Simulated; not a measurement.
**RhSi under a change: Rh → Bi**

The reference is RhSi (space group P2_1/c, No. 14; a = 4.5716 Å, b = 4.5708 Å, c = 5.5314 Å, α = γ = 90.00°, β = 116.11°).

Perturbation: every Rh is replaced by Bi; the structure is relaxed again.

Level of theory: PBEsol, PAW, cutoff 420 eV, no spin-orbit coupling, earlier PAW set. k-mesh 14×14×14 (Γ-centred); smearing 0.05 eV (Fermi–Dirac), for the changed cell.

The density drops by 0.31 g/cm³, from 8.38 g/cm³ to 8.07 g/cm³ and the shortest interatomic distance goes up by 0.4943 Å (2.405 Å → 2.900 Å). The band gap stays zero.

Final structure:

```xyz
2
Lattice="0.0000 2.8996 2.8996 2.8996 0.0000 2.8996 2.8996 2.8996 0.0000" Properties=species:S:1:pos:R:3 pbc="T T T"
Si     2.8996     2.8996     2.8996
Bi     0.0000     0.0000     0.0000
```

Whether these cells are dynamically stable was not tested. As relaxed here, BiSi is a hypothetical phase, not in the database extracts checked. The final runs are not spin-polarised. An odd electron count without spin: BiSi. BiSi (to Fm-3m) changed shape or symmetry markedly on relaxing and may have left the parent's structure type.
